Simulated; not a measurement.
Start of a relaxation of bcc Ta (1 1 1) on zinc-blende InSb (1 1 1) (film strained to the substrate, faces as cut), prepared with a machine-learned potential:

```yaml
crystal:
  lattice:
    - [4.69342, 0.00000, 0.08182]
    - [2.34671, 4.06463, 0.05023]
    - [1.23050, 2.00232, 24.13721]
  atoms:
    - { symbol: In, position: [0.81378, 0.08568, 0.13051] }
    - { symbol: In, position: [0.19259, 0.22382, 0.29161] }
    - { symbol: In, position: [0.69076, 0.68221, 0.43768] }
    - { symbol: In, position: [0.51107, 0.81503, 0.57486] }
    - { symbol: Sb, position: [0.13800, 0.25466, 0.01365] }
    - { symbol: Sb, position: [0.14484, 0.40308, 0.17310] }
    - { symbol: Sb, position: [0.52231, 0.54174, 0.33511] }
    - { symbol: Sb, position: [0.92730, 0.03208, 0.50154] }
    - { symbol: Ta, position: [0.17113, 0.43974, 0.65601] }
    - { symbol: Ta, position: [0.83985, 0.12478, 0.62202] }
    - { symbol: Ta, position: [0.82767, 0.06730, 0.73597] }
    - { symbol: Ta, position: [0.49880, 0.75375, 0.69620] }
    - { symbol: Ta, position: [0.48285, 0.69416, 0.81586] }
    - { symbol: Ta, position: [0.15509, 0.38149, 0.77502] }
    - { symbol: Ta, position: [0.14294, 0.31928, 0.89459] }
    - { symbol: Ta, position: [0.81292, 0.00701, 0.85503] }
    - { symbol: Ta, position: [0.80533, 0.94544, 0.96947] }
    - { symbol: Ta, position: [0.47454, 0.63028, 0.93468] }
```

All values below come from PBE (plane waves to 420 eV, PAW). Scalar-relativistic, without spin–orbit coupling; the runs are not spin-polarised. Its k-point mesh 8×8×1, Fermi–Dirac width 0.05 eV.

Held fixed: cell quantities a, b, gamma; free forces relaxed under 0.04 eV/Å.

**Question.** What does it relax into, and how much energy is released?

**Answer.** The energy falls by 0.712 eV, and the end has space group P1.

```yaml
crystal:
  lattice:
    - [4.69340, -0.00316, -0.08328]
    - [2.34667, 4.05972, -0.20642]
    - [0.38446, 0.96736, 23.88401]
  atoms:
    - { symbol: In, position: [0.84336, 0.02355, 0.11181] }
    - { symbol: In, position: [0.17771, 0.35765, 0.28163] }
    - { symbol: In, position: [0.51200, 0.69017, 0.44254] }
    - { symbol: In, position: [0.50486, 0.68773, 0.57977] }
    - { symbol: Sb, position: [0.17579, 0.35564, 0.01700] }
    - { symbol: Sb, position: [0.17706, 0.35679, 0.16260] }
    - { symbol: Sb, position: [0.51162, 0.69094, 0.32280] }
    - { symbol: Sb, position: [0.84406, 0.02269, 0.49860] }
    - { symbol: Ta, position: [0.17267, 0.35461, 0.65807] }
    - { symbol: Ta, position: [0.83901, 0.02138, 0.62275] }
    - { symbol: Ta, position: [0.83998, 0.02127, 0.73980] }
    - { symbol: Ta, position: [0.50637, 0.68782, 0.70125] }
    - { symbol: Ta, position: [0.50739, 0.68838, 0.81991] }
    - { symbol: Ta, position: [0.17367, 0.35480, 0.77858] }
    - { symbol: Ta, position: [0.17466, 0.35533, 0.89644] }
    - { symbol: Ta, position: [0.84101, 0.02187, 0.85967] }
    - { symbol: Ta, position: [0.84212, 0.02218, 0.97803] }
    - { symbol: Ta, position: [0.50843, 0.68875, 0.94166] }
```
